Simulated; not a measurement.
GaSe (P-6m2, No. 187), treated with PBE0 (PAW).

Numerical settings: plane-wave cutoff 460 eV, 9×9×2 k mesh (along the axes of the cell as run), Fermi–Dirac smearing 0.01 eV, scalar-relativistic PAW data made under PBE.

Cell (relaxed with PBEsol):

```cif
data_Ga4Se4
_chemical_formula_sum 'Ga4 Se4'
_space_group_name_H-M_alt 'P 1'
_space_group_IT_number 1
_cell_length_a 3.74687
_cell_length_b 3.74687
_cell_length_c 16.34031
_cell_angle_alpha 90.000
_cell_angle_beta 90.000
_cell_angle_gamma 120.000
loop_
_space_group_symop_operation_xyz
  'x, y, z'
loop_
_atom_site_label
_atom_site_type_symbol
_atom_site_fract_x
_atom_site_fract_y
_atom_site_fract_z
_atom_site_occupancy
Ga1 Ga 0.00000 0.00000 0.07443 1
Ga2 Ga 0.00000 0.00000 0.92557 1
Ga3 Ga 0.66667 0.33333 0.42557 1
Ga4 Ga 0.66667 0.33333 0.57443 1
Se1 Se 0.66667 0.33333 0.85385 1
Se2 Se 0.66667 0.33333 0.14615 1
Se3 Se 0.33333 0.66667 0.64616 1
Se4 Se 0.33333 0.66667 0.35384 1
```

Question: Estimate the band gap that the calculation returns.

Answer: 
band gap: 2.64 eV (on the SCF k mesh)

Note: the cell comes from a level without a dispersion term, which matters for the spacing of layers, chains or molecules; cell and atoms aren't relaxed at this level (largest force component 0.19 eV/Å, pressure 0.9 GPa); the cell has widely spaced layers and the level no dispersion term, so their spacing and the moduli can rest on weak binding.

Spin–orbit coupling is not included.

Static lattice: no zero-point or thermal effects.
